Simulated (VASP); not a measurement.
## BP: energy against volume

BP (zinc blende, F-43m, 11.746 Å³/atom and stress up to 0.01 GPa in the relaxed cell, cube axes along x, y and z) under an equal strain ε along all three axes. PBE in VASP (plane waves, PAW), 600 eV, 12×12×12 Γ-centred mesh, Gaussian smearing 0.05 eV; ions are relaxed, or left where forces stay under 0.02 eV/Å, within the symmetry of each cell.

Here V stands for volume and E for E less E0.

```csv
volume (Å³/atom),E less E0 (meV/atom),pressure (GPa)
11.055,22.87,11.01
11.225,12.73,8.01
11.397,5.62,5.17
11.570,1.41,2.51
11.746,0.00,0.00
11.923,1.26,-2.35
12.102,5.09,-4.57
12.282,11.37,-6.64
12.465,20.01,-8.59
12.835,?,?
```

Q: Using the third-order Birch-Murnaghan form, a cubic in V^(-2/3), estimate the missing E at V = 12.835 from the other rows, showing the fit.

A: With u = V^(-2/3) - 0.194, the rows have u = 0.007509, 0.005469, 0.003457, 0.001484, -0.000474, -0.002394, -0.004288, -0.006146, -0.007989. Least squares gives E = 0.092 + 365.38·u + 356598·u² - 165496·u³. Residuals (row less fit): -0.002, 0.001, 0.010, -0.009, 0.001, -0.003, -0.005, 0.015, -0.007; standard error 0.010 (degrees of freedom: 5). Its minimum lies at u = -0.000512, so V0 = (0.193488)^(-3/2) = 11.75. There d²E/du² = 713700 and d³E/du³ = -993000, so B0 = (4/9) × 11.75^(-7/3) × 713700 × 0.160218 = 162 GPa (the last factor turns the table's units into GPa). At the withheld row, u = -0.011581, so E = 0.092 + 365.38 × (-0.011581) + 356598 × (-0.011581)² - 165496 × (-0.011581)³ = 43.944 meV/atom. The calculation gives 43.94 meV/atom, which the fit meets to the printed digits. The row lies outside the fitted rows, so this is an extrapolation. From the scatter of the fitted rows alone, a prediction at this place has a standard error of 0.041 meV/atom, so the miss is 0.1 times that.

Other structures, which can take over under pressure, weren't tried. The same form fitted to the pressure column gives B0' = 3.8. Rows are the converged runs of the series near zero and its far end; series whose fitted rows scatter by over a few per cent of the range, as at a crossing or softening among them, aren't shown in this form.
